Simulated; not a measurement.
Structure of amorphous Si33N44H4 on rock-salt TaN (001) (periodic cell): The first 64 atoms are the crystal; the cell repeats, so the film has two interfaces. The lateral cell is the crystal's; the film's thickness and make-up were set by hand, and it can trade atoms with the crystal's faces. No test for moments was run.

The film was packed at random, melted and quenched on the CHGNet potential while the crystal's atoms were held, annealed with the faces free, and all was then relaxed with DFT. N atoms were pushed apart under 1.9 Å during the dynamics, to hinder bonds among them. The hot cell started wider than the set density and was brought back towards it in steps. It is the lowest in DFT energy of 8 quenches. It is a model cell: composition and starting density were chosen by hand. No dispersion term was used.

```yaml
crystal:
  lattice:
    - [8.83435, 0.00000, 0.00000]
    - [0.00000, 8.83435, 0.00000]
    - [0.00000, 0.00000, 21.40060]
  atoms:
    - { symbol: N, position: [0.24767, 0.00692, 0.02183] }
    - { symbol: N, position: [0.99584, 0.25669, 0.02582] }
    - { symbol: N, position: [0.25344, 0.50838, 0.02647] }
    - { symbol: N, position: [0.99823, 0.75782, 0.97845] }
    - { symbol: N, position: [0.75163, 0.01321, 0.02521] }
    - { symbol: N, position: [0.49802, 0.26284, 0.01008] }
    - { symbol: N, position: [0.75475, 0.51192, 0.02152] }
    - { symbol: N, position: [0.50503, 0.76416, 0.00486] }
    - { symbol: N, position: [0.24059, 0.27325, 0.12101] }
    - { symbol: N, position: [0.01306, 0.00248, 0.11893] }
    - { symbol: N, position: [0.25461, 0.77068, 0.12076] }
    - { symbol: N, position: [0.00570, 0.50209, 0.12165] }
    - { symbol: N, position: [0.74348, 0.26298, 0.12038] }
    - { symbol: N, position: [0.51034, 0.99745, 0.12658] }
    - { symbol: N, position: [0.74898, 0.76387, 0.12014] }
    - { symbol: N, position: [0.50562, 0.49861, 0.12558] }
    - { symbol: N, position: [0.24518, 0.98999, 0.22826] }
    - { symbol: N, position: [0.02394, 0.26422, 0.22563] }
    - { symbol: N, position: [0.25624, 0.48562, 0.23364] }
    - { symbol: N, position: [0.01001, 0.76178, 0.22037] }
    - { symbol: N, position: [0.75088, 0.00175, 0.23688] }
    - { symbol: N, position: [0.51711, 0.26820, 0.22160] }
    - { symbol: N, position: [0.75453, 0.50268, 0.23528] }
    - { symbol: N, position: [0.50870, 0.76490, 0.21838] }
    - { symbol: N, position: [0.26871, 0.24713, 0.31974] }
    - { symbol: N, position: [0.00661, 0.00506, 0.32281] }
    - { symbol: N, position: [0.24724, 0.75049, 0.33008] }
    - { symbol: N, position: [0.00802, 0.50232, 0.32762] }
    - { symbol: N, position: [0.75962, 0.25167, 0.33242] }
    - { symbol: N, position: [0.51614, 0.00447, 0.33805] }
    - { symbol: N, position: [0.74450, 0.75330, 0.33128] }
    - { symbol: N, position: [0.51395, 0.49678, 0.33198] }
    - { symbol: Ta, position: [0.99811, 0.99397, 0.01655] }
    - { symbol: Ta, position: [0.25875, 0.25405, 0.02299] }
    - { symbol: Ta, position: [0.99972, 0.52129, 0.01814] }
    - { symbol: Ta, position: [0.23467, 0.75745, 0.01472] }
    - { symbol: Ta, position: [0.50122, 0.02429, 0.02092] }
    - { symbol: Ta, position: [0.74181, 0.25672, 0.01275] }
    - { symbol: Ta, position: [0.50647, 0.50304, 0.01826] }
    - { symbol: Ta, position: [0.77056, 0.76229, 0.01317] }
    - { symbol: Ta, position: [0.99106, 0.24982, 0.12542] }
    - { symbol: Ta, position: [0.26212, 0.02142, 0.12584] }
    - { symbol: Ta, position: [0.00461, 0.75629, 0.11403] }
    - { symbol: Ta, position: [0.25894, 0.52004, 0.12964] }
    - { symbol: Ta, position: [0.49631, 0.24974, 0.11506] }
    - { symbol: Ta, position: [0.76191, 0.01165, 0.12862] }
    - { symbol: Ta, position: [0.49924, 0.74912, 0.11200] }
    - { symbol: Ta, position: [0.75613, 0.51605, 0.12852] }
    - { symbol: Ta, position: [0.99610, 0.01846, 0.22278] }
    - { symbol: Ta, position: [0.27354, 0.23599, 0.22076] }
    - { symbol: Ta, position: [0.00482, 0.50893, 0.22621] }
    - { symbol: Ta, position: [0.25427, 0.73905, 0.22575] }
    - { symbol: Ta, position: [0.50038, 0.00721, 0.23120] }
    - { symbol: Ta, position: [0.76372, 0.25316, 0.22580] }
    - { symbol: Ta, position: [0.50388, 0.52087, 0.22975] }
    - { symbol: Ta, position: [0.76479, 0.75210, 0.22794] }
    - { symbol: Ta, position: [0.99967, 0.24982, 0.32437] }
    - { symbol: Ta, position: [0.27586, 0.99328, 0.33122] }
    - { symbol: Ta, position: [0.98713, 0.75708, 0.34129] }
    - { symbol: Ta, position: [0.26454, 0.50982, 0.33370] }
    - { symbol: Ta, position: [0.51035, 0.24654, 0.32010] }
    - { symbol: Ta, position: [0.74979, 0.00319, 0.34964] }
    - { symbol: Ta, position: [0.50530, 0.75067, 0.33217] }
    - { symbol: Ta, position: [0.75829, 0.50445, 0.34723] }
    - { symbol: Si, position: [0.81699, 0.24122, 0.84566] }
    - { symbol: Si, position: [0.26670, 0.53778, 0.75366] }
    - { symbol: Si, position: [0.93456, 0.62580, 0.45106] }
    - { symbol: Si, position: [0.39034, 0.13810, 0.87945] }
    - { symbol: Si, position: [0.42372, 0.58670, 0.47002] }
    - { symbol: Si, position: [0.90756, 0.02955, 0.73922] }
    - { symbol: Si, position: [0.71205, 0.47522, 0.74433] }
    - { symbol: Si, position: [0.17368, 0.98883, 0.65422] }
    - { symbol: Si, position: [0.14583, 0.35704, 0.46476] }
    - { symbol: Si, position: [0.75932, 0.29359, 0.63314] }
    - { symbol: Si, position: [0.99644, 0.15651, 0.56855] }
    - { symbol: Si, position: [0.65842, 0.45307, 0.50548] }
    - { symbol: Si, position: [0.47679, 0.51514, 0.68716] }
    - { symbol: Si, position: [0.14811, 0.39885, 0.87623] }
    - { symbol: Si, position: [0.97441, 0.70607, 0.76155] }
    - { symbol: Si, position: [0.69070, 0.80427, 0.68348] }
    - { symbol: Si, position: [0.12175, 0.07445, 0.45318] }
    - { symbol: Si, position: [0.24738, 0.68765, 0.59241] }
    - { symbol: Si, position: [0.93481, 0.80587, 0.58253] }
    - { symbol: Si, position: [0.44136, 0.98860, 0.61498] }
    - { symbol: Si, position: [0.05614, 0.69219, 0.90464] }
    - { symbol: Si, position: [0.38704, 0.62657, 0.88361] }
    - { symbol: Si, position: [0.57043, 0.34201, 0.88016] }
    - { symbol: Si, position: [0.26580, 0.91049, 0.76808] }
    - { symbol: Si, position: [0.91596, 0.91624, 0.44773] }
    - { symbol: Si, position: [0.66152, 0.10142, 0.51292] }
    - { symbol: Si, position: [0.40178, 0.87202, 0.47887] }
    - { symbol: Si, position: [0.85925, 0.91439, 0.87196] }
    - { symbol: Si, position: [0.10749, 0.11629, 0.87354] }
    - { symbol: Si, position: [0.53877, 0.82587, 0.91768] }
    - { symbol: Si, position: [0.97338, 0.48763, 0.57253] }
    - { symbol: Si, position: [0.99761, 0.34304, 0.74247] }
    - { symbol: Si, position: [0.22561, 0.31824, 0.64471] }
    - { symbol: N, position: [0.32703, 0.71110, 0.52081] }
    - { symbol: N, position: [0.05498, 0.65472, 0.60465] }
    - { symbol: N, position: [0.60999, 0.64213, 0.71828] }
    - { symbol: N, position: [0.90362, 0.51882, 0.74407] }
    - { symbol: N, position: [0.10526, 0.00770, 0.72887] }
    - { symbol: N, position: [0.57783, 0.27430, 0.49903] }
    - { symbol: N, position: [0.79238, 0.15240, 0.57235] }
    - { symbol: N, position: [0.03458, 0.49375, 0.49624] }
    - { symbol: N, position: [0.02815, 0.97733, 0.60005] }
    - { symbol: N, position: [0.74755, 0.02811, 0.44441] }
    - { symbol: N, position: [0.01809, 0.28219, 0.82736] }
    - { symbol: N, position: [0.73218, 0.25888, 0.91804] }
    - { symbol: N, position: [0.06650, 0.23596, 0.41146] }
    - { symbol: N, position: [0.25477, 0.03514, 0.83521] }
    - { symbol: N, position: [0.75514, 0.77773, 0.60923] }
    - { symbol: N, position: [0.61671, 0.37191, 0.68156] }
    - { symbol: N, position: [0.68598, 0.37409, 0.81341] }
    - { symbol: N, position: [0.22739, 0.24227, 0.91666] }
    - { symbol: N, position: [0.30213, 0.84916, 0.63052] }
    - { symbol: N, position: [0.96312, 0.76490, 0.83977] }
    - { symbol: N, position: [0.34518, 0.49278, 0.61829] }
    - { symbol: N, position: [0.28551, 0.49748, 0.83320] }
    - { symbol: N, position: [0.76487, 0.51107, 0.43906] }
    - { symbol: N, position: [0.51053, 0.97856, 0.53737] }
    - { symbol: N, position: [0.18029, 0.37754, 0.71962] }
    - { symbol: N, position: [0.87377, 0.21580, 0.70443] }
    - { symbol: N, position: [0.77961, 0.45004, 0.57454] }
    - { symbol: N, position: [0.30092, 0.45600, 0.43242] }
    - { symbol: N, position: [0.14435, 0.19383, 0.51731] }
    - { symbol: N, position: [0.48952, 0.74389, 0.42793] }
    - { symbol: N, position: [0.48083, 0.00885, 0.92494] }
    - { symbol: N, position: [0.49941, 0.49376, 0.92175] }
    - { symbol: N, position: [0.30594, 0.13777, 0.63682] }
    - { symbol: N, position: [0.04511, 0.32764, 0.61048] }
    - { symbol: N, position: [0.98195, 0.02329, 0.91801] }
    - { symbol: N, position: [0.90679, 0.77660, 0.50333] }
    - { symbol: N, position: [0.28629, 0.98521, 0.43177] }
    - { symbol: N, position: [0.16813, 0.70720, 0.75029] }
    - { symbol: N, position: [0.24491, 0.72682, 0.91987] }
    - { symbol: N, position: [0.03057, 0.50237, 0.92043] }
    - { symbol: N, position: [0.73141, 0.82004, 0.91899] }
    - { symbol: N, position: [0.85500, 0.84093, 0.72403] }
    - { symbol: N, position: [0.57427, 0.96369, 0.67505] }
    - { symbol: N, position: [0.82272, 0.05442, 0.81409] }
    - { symbol: H, position: [0.40927, 0.46313, 0.57942] }
    - { symbol: H, position: [0.47290, 0.27542, 0.47887] }
    - { symbol: H, position: [0.50700, 0.97721, 0.71493] }
    - { symbol: H, position: [0.68038, 0.77006, 0.57318] }
```

Computed with PBE, scalar-relativistic without spin-orbit coupling (plane waves to 420 eV, PAW). Sampling: a 3×3×1 Γ-centred mesh; Fermi-Dirac width 0.1 eV; no spin polarisation. On the 2D mesh stress components reach 6.7 GPa and force components 0.34 eV/Å. The crystal spans z = 20.9 to 7.5 Å across the cell's face (c = 21.4 Å).

The simulated quench (nominally 1100 K/ps over its main leg) is rapid and tends to freeze in more defects than a deposited or slowly cooled glass has. Values belong to this one cell and scatter from quench to quench.

log10 of the states by slice (weights in the atoms' Voronoi cells, binned by the atoms' height, so slices without atoms are blank; states per eV and 1 Å slice, plus 0.01; Gaussian width 0.15 eV), x = z in Å, y = E - EF in eV:

```
|909090884664766746664|
|909090884664666646664|
|909090884665666635664|
|909090884764666635664|
|908090884753666645664|
|908080884653545545664|
|808080883642323323553|
|808080773641211213353|
|808080773531210112353|
|708080773531100112343|
|708080764531222443343|
|708080774531344675453|
|708080764541233564453|
|808080764641311323454|
|808080764641412313454|
|808080765662734514565|
|708070666663755726574|
|707070766774766837684|
|707070766885867837684|
|707070766885867837683|
|707070767885867837683|
|707070766886867837683|
|707070756886867838684|
|807070766886767838684|
|807070866776766837684|
|807080866875766837685|
|908080866875766747685|
|908080876875766747686|
|908090977875877748786|
|909090976876877848786|
|909090976875877848786|
|909090976875877847686|
|909090976875877847686|
|909090986886877847786|
```
Scale: ten equal steps from -2.000 (start of '0') to 1.232 (end of '9'), in the order '0123456789'; x runs from 0.510 to 20.9, y from -6.00 (bottom) to 2.25 (top).

The crystal has no gap. Summed from the Fermi level, the states in the middle of the film pass 0.03 per atom as follows. Filled states set in 0.6 eV below the Fermi level and empty ones 1.2 eV above. These are onsets in a thin model, which defect states and tails from the crystal can set; they aren't measured barriers. The first filled states in the film are gap states: its filled states pass 0.2 per atom only at -2.2 eV. Semilocal gaps of insulators fall short by up to several eV, and these onsets with them.
